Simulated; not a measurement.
A structure of Co, three planes-slab on hcp Re, six planes-slab (a run towards one local minimum of the spacing) (layers strained to one cell; started ferromagnetic) off equilibrium:

```
CELL_PARAMETERS angstrom
      2.74271     0.00000     0.00000
     -1.37136     2.37526     0.00000
      0.00000     0.00000    35.29000
ATOMIC_POSITIONS crystal
  Re 0.33333 0.66666 0.25503
  Re 0.66667 0.33333 0.31760
  Re 0.33333 0.66666 0.38016
  Re 0.66667 0.33333 0.44273
  Re 0.33333 0.66666 0.50530
  Re 0.66667 0.33333 0.56787
  Co 0.00000 0.00000 0.63162
  Co 0.66667 0.33333 0.68830
  Co 0.00000 0.00000 0.74497
```
Starting moments (μB, in the order of the record's atoms Re Re Re Re Re Re Co Co Co): 0.0 0.0 0.0 0.0 0.0 0.0 1.7 1.7 1.7.

Method: PBE+D3(BJ) (plane waves to 420 eV, PAW). No spin–orbit coupling. Its k-point mesh 18×18×1, Fermi–Dirac width 0.05 eV. A dipole correction is on.

**Question.** What forces act on the atoms (eV/Å, in the order given)?

**Answer.** 
```json
[
 {"atom": "Re1", "Fx": "0.000", "Fy": "0.000", "Fz": "0.727"},
 {"atom": "Re2", "Fx": "0.000", "Fy": "0.000", "Fz": "-1.359"},
 {"atom": "Re3", "Fx": "0.000", "Fy": "0.000", "Fz": "0.420"},
 {"atom": "Re4", "Fx": "0.000", "Fy": "0.000", "Fz": "-0.342"},
 {"atom": "Re5", "Fx": "0.000", "Fy": "0.000", "Fz": "0.558"},
 {"atom": "Re6", "Fx": "0.000", "Fy": "0.000", "Fz": "0.985"},
 {"atom": "Co7", "Fx": "0.000", "Fy": "0.000", "Fz": "-0.213"},
 {"atom": "Co8", "Fx": "0.000", "Fy": "0.000", "Fz": "0.287"},
 {"atom": "Co9", "Fx": "0.000", "Fy": "0.000", "Fz": "-1.063"}
]
```
